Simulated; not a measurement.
## Unnamed-code run on ScCu3 (I4/mmm, 4 atoms in the cell): self-consistent single point

Level of theory: PBEsol, PAW files made with PBE (plane waves; the unnamed code).

Input:

Unnamed-code input:
```yaml
crystal:
  lattice:
    - [-1.904393, 1.904393, 3.619187]
    - [1.904393, -1.904393, 3.619187]
    - [1.904393, 1.904393, -3.619187]
  atoms:
    - { symbol: Sc, position: [0.000000, 0.000000, 0.000000] }
    - { symbol: Cu, position: [0.750000, 0.250000, 0.500000] }
    - { symbol: Cu, position: [0.250000, 0.750000, 0.500000] }
    - { symbol: Cu, position: [0.500000, 0.500000, 0.000000] }
basis:
  ecutwfc: 420.0
kpoints:
  mp_grid:
    grid: [10, 10, 10]
hamiltonian:
  xc: pbesol
  pseudopotentials:
    paw: { folder: ./paw }
    kind: paw
scf:
  occupations:
    method: fermi_dirac
    width: 0.136
output:
  forces: true
  eigenvalues: true
  stress: true
```

Output, abridged:

```
WARN dft: RAYON_NUM_THREADS=1 ignored (pool sized by the plan → 1); use --threads N
Pseudopotentials: kind: paw
Pseudopotential: Sc, paw, valence charge 11
Pseudopotential: Cu, paw, valence charge 19
Crystal: 4 atoms, lattice volume = 52.503 Å³
Basis set: ecut = 420 eV, 1041 PW (Γ), exchange–correlation on 64×64×64 points (8 copies of the dense FFT grid, shifted against one another)
Bands: 41, of which v1, the nominal top of the filled ones, is band 34 counted from 1 (33 counted from 0)
Symmetry: 16 space group operations
Space group: I4/mmm (ITA 139), of the structure as read, at distance tolerance 3.7e-5 Å
k-points: 102 of 1000
PAW frozen core: Sc, regenerated for the run's functional, and the local potential with it
PAW frozen core: Cu, regenerated for the run's functional, and the local potential with it
Initial density: superposition of atomic densities (chi_scale 0.1, normalization cell, long waves kept (reshape's long-wave potential 0.00 eV rms))
Initial wavefunctions: pseudopotential atomic-orbital guess
Eigensolver: davidson
Functional: x = pbesol(κ = 0.804, μ = 0.12345679012345678), c = pbesol(β = 0.046)
SCF iter   1: F=—  HF=-21891.871472 eV  |F-HF|=—  |Δ(HF+E_count)|=         —  Δρ=6.49e-1  dr2=1.86e2  ethr=3.10e-3  ⟨swp⟩=4.4  Hψ=12004  notcnv=0
all-band conjugate gradients solve this SCF's bands
preconditioner: auto → Kerker (q_TF=auto, 2.848 Å⁻¹)
SCF iter   2: F=—  HF=-21882.134264 eV  |F-HF|=—  |Δ(HF+E_count)|=    9.74e0  Δρ=2.55e-1  dr2=3.87e1  ethr=3.10e-3  ⟨swp⟩=2.0  Hψ=9184  notcnv=0
SCF iter   3: F=—  HF=-21879.441328 eV  |F-HF|=—  |Δ(HF+E_count)|=    2.69e0  Δρ=1.22e-1  dr2=9.94e0  ethr=3.10e-3  ⟨swp⟩=2.0  Hψ=5442  notcnv=0  defer=1
SCF iter   4: F=—  HF=-21878.681496 eV  |F-HF|=—  |Δ(HF+E_count)|=   7.60e-1  Δρ=4.41e-2  dr2=1.76e0  ethr=3.10e-3  ⟨swp⟩=2.1  Hψ=6412  notcnv=0
SCF iter   5: F=—  HF=-21878.389597 eV  |F-HF|=—  |Δ(HF+E_count)|=   2.92e-1  Δρ=1.06e-2  dr2=4.30e-2  ethr=2.59e-3  ⟨swp⟩=2.1  Hψ=5569  notcnv=0
SCF iter   6: F=—  HF=-21878.405769 eV  |F-HF|=—  |Δ(HF+E_count)|=   1.62e-2  Δρ=4.61e-3  dr2=1.28e-2  ethr=6.32e-5  ⟨swp⟩=2.0  Hψ=7088  notcnv=0
SCF iter   7: F=—  HF=-21878.405756 eV  |F-HF|=—  |Δ(HF+E_count)|=   1.30e-5  Δρ=4.50e-3  dr2=8.51e-3  ethr=1.88e-5  ⟨swp⟩=2.0  Hψ=5994  notcnv=0
SCF iter   8: F=—  HF=-21878.403974 eV  |F-HF|=—  |Δ(HF+E_count)|=   1.78e-3  Δρ=1.24e-3  dr2=8.40e-4  ethr=1.25e-5  ⟨swp⟩=2.1  Hψ=5869  notcnv=0
SCF iter   9: F=—  HF=-21878.403889 eV  |F-HF|=—  |Δ(HF+E_count)|=   8.55e-5  Δρ=4.63e-4  dr2=1.03e-4  ethr=1.24e-6  ⟨swp⟩=2.1  Hψ=6724  notcnv=0
SCF iter  10: F=—  HF=-21878.403870 eV  |F-HF|=—  |Δ(HF+E_count)|=   1.92e-5  Δρ=1.21e-4  dr2=9.79e-6  ethr=1.51e-7  ⟨swp⟩=2.0  Hψ=5778  notcnv=0
SCF iter  11: F=—  HF=-21878.403868 eV  |F-HF|=—  |Δ(HF+E_count)|=   1.33e-6  Δρ=7.80e-5  dr2=2.49e-6  ethr=1.44e-8  ⟨swp⟩=2.4  Hψ=6557  notcnv=0
SCF iter  12: F=—  HF=-21878.403868 eV  |F-HF|=—  |Δ(HF+E_count)|=   3.75e-7  Δρ=5.17e-6  dr2=1.14e-8  ethr=1.47e-10  ⟨swp⟩=2.9  Hψ=14996  notcnv=0
SCF iter  13: F=-21878.403868 eV  HF=-21878.403868 eV  |F-HF|=1.87e-9  |Δ(HF+E_count)|=   1.15e-8  Δρ=2.28e-6  dr2=1.30e-9  ethr=1.68e-11  ⟨swp⟩=3.1  Hψ=11476  notcnv=0
SCF 1 converged in 13 iterations: F = -21878.403868 eV  dr2 = 1.30e-9
SCF converged after 13 iterations
Free energy (F): -21878.403868 eV
Harris-Foulkes:  -21878.403868 eV  (|F-HF|=1.87e-9)
Internal energy: -21878.296019 eV  (E = F + TS)
E sigma→0 (E₀):  -21878.349944 eV
Entropy (-TS):   -0.107848 eV (-26.962 meV/atom)
Fermi energy:    15.633316 eV
--- Per-component energies (eV) ---
  E_band       = -1262.890972
  E_kinetic    = 1001.643312
  E_local      = -15073.895837  (includes V_loc(G=0)·N_el)
  E_nonlocal   = 2808.635109
  E_hartree    = 6381.366744
  E_xc         = -294.372421
  E_vxc        = -376.438113  (∫ρ·V_xc dr)
  E_paw        = -6299.104645  (= ΣΔE_a)
  E_vpaw       = -2385.574429  (= ΣTr[D̂ρ^β])
  E_aug_tail   = 0.002888  (compensation charges beyond the density's cutoff)
  E_ewald      = -10403.318803
  E_core_change = 0.747633  (= ΣΔE_core)
  E_smearing   = -0.107848  (= −TS)
  E_closure    = 0.000000  (closes the sum)
  Σ components = -21878.403868   (vs F -21878.403868, Δ=0.00e0)
--- Forces (eV/Å), atoms counted from 1 ---
  atom   1  Sc    -0.00000000     0.00000000     0.00000000
   [... zero for the other atoms too ...]
  max |Σ_I F_I| component: 4.16e-17 eV/Å
--- Stress (GPa, compression-positive) ---
        5.117773       0.000000      -0.000000
        0.000000       5.117773      -0.000000
        0.000000       0.000000       4.872607
  P = ⅓ Tr σ = 5.0361 GPa (50.361 kbar)
  The stress holds the Pulay correction. Without it, at fixed plane waves, as pw.x and ABINIT print it: P = 4.9720 GPa
--- Band table (eV; the first three rows and the last of 102) ---
  k-point 0: bands = ["-97.1293", "-97.1144", "-97.1116", "-54.6737", "-54.6737", "-54.6522", "-54.6396", "-54.6383", "-54.6383", "-54.6086", "-54.6086", "-54.5670", "-33.2607", "-12.0860", "-12.0184", "-12.0184", "7.0019", "10.7825", "11.1199", [...]
  k-point 1: bands = ["-97.1291", "-97.1144", "-97.1118", "-54.6748", "-54.6736", "-54.6516", "-54.6389", "-54.6386", "-54.6355", "-54.6116", "-54.6085", "-54.5671", "-33.2600", "-12.0860", "-12.0259", "-12.0230", "7.2345", "10.8829", "11.1873", [...]
  k-point 2: bands = ["-97.1287", "-97.1142", "-97.1123", "-54.6775", "-54.6733", "-54.6500", "-54.6402", "-54.6362", "-54.6279", "-54.6196", "-54.6084", "-54.5674", "-33.2581", "-12.0862", "-12.0436", "-12.0350", "7.9037", "11.1352", "11.3721", [...]
  k-point 101: bands = ["-97.1277", "-97.1160", "-97.1115", "-54.6784", "-54.6784", "-54.6449", "-54.6391", "-54.6316", "-54.6316", "-54.6106", "-54.6106", "-54.5749", "-33.2591", "-12.1120", "-12.0197", "-12.0197", "9.5367", "9.8940", "10.6377", [...]
```

The run converged in 13 iterations.

The starting cell comes from a database of computed structures (which also holds hypothetical and non-ambient phases and stackings), without a prior relaxation at this level. Its lattice was rescaled by a random factor within 2.5 % of one. Spin polarisation is off. With a pressure of about 5 GPa the cell is away from its equilibrium volume at this level. The unnamed code's pressure includes its estimate of the finite-basis (Pulay) stress.
